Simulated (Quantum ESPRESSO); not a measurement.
## Input and output of a self-consistent single point for BC7 (P-4m2, 8 atoms in the cell) (Quantum ESPRESSO)

Level of theory: PBEsol, GBRV 1.5 ultrasoft (PBESOL) pseudopotentials (plane waves; Quantum ESPRESSO 7.5).

This input was run:

```fortran
&control
    calculation = 'scf'
    prefix = 'BC7'
    outdir = './out'
    pseudo_dir = './'
    tprnfor = .true.
    tstress = .true.
/
&system
    ibrav = 0
    nat = 8
    ntyp = 2
    ecutwfc = 40
    ecutrho = 200
    occupations = 'smearing'
    smearing = 'fermi-dirac'
    degauss = 0.0073499
/
&electrons
    conv_thr = 1.0d-8
/
ATOMIC_SPECIES
B     10.8100  b_pbesol_v1.4.uspp.F.UPF
C     12.0110  c_pbesol_v1.2.uspp.F.UPF
ATOMIC_POSITIONS crystal
B     0.0000000000    0.0000000000    0.5000000000
C     0.0000000000    0.0000000000    0.0000000000
C     0.0000000000    0.5000000000    0.1191000000
C     0.5000000000    0.0000000000    0.8809000000
C     0.0000000000    0.5000000000    0.6423500000
C     0.5000000000    0.0000000000    0.3576500000
C     0.5000000000    0.5000000000    0.2420800000
C     0.5000000000    0.5000000000    0.7579200000
K_POINTS automatic
13 13 5  0 0 0
CELL_PARAMETERS angstrom
   2.5183700000     0.0000000000     0.0000000000
   0.0000000000     2.5183700000     0.0000000000
   0.0000000000     0.0000000000     7.4943000000
```

Output (repeated stretches shortened):

```
     Message from routine setup:
     using ibrav=0 with symmetry is DISCOURAGED, use correct ibrav instead
     G-vector sticks info
     --------------------
     sticks:   dense  smooth     PW     G-vecs:    dense   smooth      PW
     Sum         357     293     97                15323    11029    2049

     bravais-lattice index     =            0
     lattice parameter (alat)  =       4.7590  a.u.
     unit-cell volume          =     320.7501 (a.u.)^3
     number of atoms/cell      =            8
     number of atomic types    =            2
     number of electrons       =        31.00
     number of Kohn-Sham states=           20
     kinetic-energy cutoff     =      40.0000  Ry
     charge density cutoff     =     200.0000  Ry
     scf convergence threshold =      1.0E-08
     mixing beta               =       0.7000
     number of iterations used =            8  plain     mixing
     Exchange-correlation= SLA  PW   PSX  PSC
                           (   1   4  10   8   0   0   0)

     crystal axes: (cart. coord. in units of alat)
               a(1) = (   1.000000   0.000000   0.000000 )
               a(2) = (   0.000000   1.000000   0.000000 )
               a(3) = (   0.000000   0.000000   2.975853 )

     reciprocal axes: (cart. coord. in units 2 pi/alat)
               b(1) = (  1.000000  0.000000  0.000000 )
               b(2) = (  0.000000  1.000000  0.000000 )
               b(3) = (  0.000000  0.000000  0.336038 )

     ./b_pbesol_v1.4.uspp.F.UPF
     Pseudo is Ultrasoft + core correction, Zval =  3.0
     Using radial grid of  781 points,  4 beta functions with:
     Q(r) pseudized with  8 coefficients,  rinner =    1.100   1.100   1.100

     ./c_pbesol_v1.2.uspp.F.UPF
     Pseudo is Ultrasoft + core correction, Zval =  4.0
     Using radial grid of  721 points,  4 beta functions with:
     Q(r) pseudized with  8 coefficients,  rinner =    1.100   1.100   1.100

     atomic species   valence    mass     pseudopotential
     B                 3.00    10.81000     B ( 1.00)
     C                 4.00    12.01100     C ( 1.00)

      8 Sym. Ops. (no inversion) found

   Cartesian axes

     site n.     atom                  positions (alat units)
         1        B      tau(   1) = (   0.0000000   0.0000000   1.4879267  )
         2        C      tau(   2) = (   0.0000000   0.0000000   0.0000000  )
         3        C      tau(   3) = (   0.0000000   0.5000000   0.3544241  )
         4        C      tau(   4) = (   0.5000000   0.0000000   2.6214293  )
         5        C      tau(   5) = (   0.0000000   0.5000000   1.9115395  )
         6        C      tau(   6) = (   0.5000000   0.0000000   1.0643140  )
         7        C      tau(   7) = (   0.5000000   0.5000000   0.7203946  )
         8        C      tau(   8) = (   0.5000000   0.5000000   2.2554588  )

     number of k points=    84  Fermi-Dirac smearing, width (Ry)=  0.0073
                       cart. coord. in units 2pi/alat
        k(    1) = (   0.0000000   0.0000000   0.0000000), wk =   0.0023669
        k(    2) = (   0.0000000   0.0000000   0.0672076), wk =   0.0047337
        k(    3) = (   0.0000000   0.0000000   0.1344152), wk =   0.0047337
   [... 81 lines left out ...]

     Dense  grid:    15323 G-vectors     FFT dimensions: (  24,  24,  64)

     Smooth grid:    11029 G-vectors     FFT dimensions: (  20,  20,  60)

     Initial potential from superposition of free atoms

     starting charge      30.9994, renormalised to      31.0000

     Self-consistent Calculation

     iteration #  1     ecut=    40.00 Ry     beta= 0.70
     Davidson diagonalization with overlap
     ethr =  1.00E-02,  avg # of iterations =  2.3

     total energy              =     -86.56833853 Ry
     estimated scf accuracy    <       0.44883825 Ry

     iteration #  2     ecut=    40.00 Ry     beta= 0.70
     Davidson diagonalization with overlap
     ethr =  1.45E-03,  avg # of iterations =  3.5

     total energy              =     -86.54999854 Ry
     estimated scf accuracy    <       0.15703369 Ry

     iteration #  3     ecut=    40.00 Ry     beta= 0.70
     Davidson diagonalization with overlap
     ethr =  5.07E-04,  avg # of iterations =  6.4

     total energy              =     -86.53581143 Ry
     estimated scf accuracy    <       0.48917036 Ry

   [... 6 blocks of this kind left out ...]

     iteration # 10     ecut=    40.00 Ry     beta= 0.70
     Davidson diagonalization with overlap
     ethr =  3.61E-10,  avg # of iterations =  2.3

     total energy              =     -86.62349395 Ry
     estimated scf accuracy    <       0.00000004 Ry

     iteration # 11     ecut=    40.00 Ry     beta= 0.70
     Davidson diagonalization with overlap
     ethr =  1.45E-10,  avg # of iterations =  2.0

     End of self-consistent calculation

          k = 0.0000 0.0000 0.0000 (  1369 PWs)   bands (ev):

    -8.6864  -6.7244  -5.1463  -0.3436   0.6813   6.4954   6.4954   7.7753
     8.0999   8.3187   8.3187   9.8319   9.8319  12.3658  13.6641  13.6641
    16.8427  16.8911  17.6448  18.3651

          k = 0.0000 0.0000 0.0672 (  1369 PWs)   bands (ev):

    -8.6573  -6.9072  -4.8018  -1.2602   1.7285   6.4276   6.5243   6.5243
     8.1628   8.1628   9.3325  10.0805  10.0805  12.1447  13.4009  13.4009
    16.8371  16.8606  17.6946  18.4827

   [... 82 blocks of this kind left out ...]

     the Fermi energy is    12.1009 ev

!    total energy              =     -86.62349396 Ry
     estimated scf accuracy    <          7.0E-10 Ry
     smearing contrib. (-TS)   =      -0.00099761 Ry
     internal energy E=F+TS    =     -86.62249635 Ry

     The total energy is F=E-TS. E is the sum of the following terms:
     one-electron contribution =      25.67605986 Ry
     hartree contribution      =       9.14960277 Ry
     xc contribution           =     -28.45432673 Ry
     ewald contribution        =     -92.99383225 Ry

     convergence has been achieved in  11 iterations

     Forces acting on atoms (cartesian axes, Ry/au):

     atom    1 type  1   force =     0.00000000    0.00000000    0.00000000
     atom    2 type  2   force =     0.00000000    0.00000000    0.00000000
     atom    3 type  2   force =     0.00000000    0.00000000    0.00044575
     atom    4 type  2   force =     0.00000000    0.00000000   -0.00044575
     atom    5 type  2   force =     0.00000000    0.00000000    0.00678053
     atom    6 type  2   force =     0.00000000    0.00000000   -0.00678053
     atom    7 type  2   force =     0.00000000    0.00000000   -0.00225832
     atom    8 type  2   force =     0.00000000    0.00000000    0.00225832

     Total force =     0.010127     Total SCF correction =     0.000093

          total   stress  (Ry/bohr**3)                   (kbar)     P=      -68.83
  -0.00046876   0.00000000   0.00000000          -68.96        0.00        0.00
   0.00000000  -0.00046876   0.00000000            0.00      -68.96        0.00
   0.00000000   0.00000000  -0.00046626            0.00        0.00      -68.59

   JOB DONE.
```

The run converged in 11 iterations.

The starting cell comes from a database of computed structures (which also holds hypothetical and non-ambient phases and stackings), without a prior relaxation at this level. With a pressure of about -7 GPa the cell is away from its equilibrium volume at this level.
